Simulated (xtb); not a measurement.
xtb 6.7.1, GFN1-xTB: Al2(mu-NH2)2(NMe2)4 (C[N](C)[Al]([NH2])[N](C)C.C[N](C)[Al]([NH2])[N](C)C), 44 atoms. The geometry is a generated start, not checked to be a minimum at this level.

```json
{
  "method": "GFN1-xTB",
  "--acc": "1 (default)",
  "--etemp (K)": "300 (default)",
  "detailed input (--input)": "none: ANC optimiser, Lindh (1995) Hessian, microcycle=20, maxdispl=1.0, hlow=0.01 (default)",
  "basis_functions": "132",
  "valence_electrons": "96"
}
```

The structure is relaxed from this start with --opt LEVEL for the levels crude, sloppy, loose, lax, normal, tight, vtight, extreme, once each. Up to the end of the extreme run atoms move by at most 1.8 Å along an axis.

Question: Which level is enough to come within 5 meV of the tightest end point?

Answer: normal: 81 cycles against 122, ending 1.7 meV above.

| level | cycles | energy above the extreme run (meV) | gradient norm (eV/Å) |
|---|---|---|---|
| crude | 8 | 260 | 0.46 |
| sloppy | 31 | 27 | 0.18 |
| loose | 34 | 22 | 0.17 |
| lax | 43 | 15 | 0.099 |
| normal | 81 | 1.7 | 0.016 |
| tight | 94 | 0.51 | 0.0055 |
| vtight | 122 | under 0.01 | 0.0016 |
| extreme | 122 | — | 0.0016 |
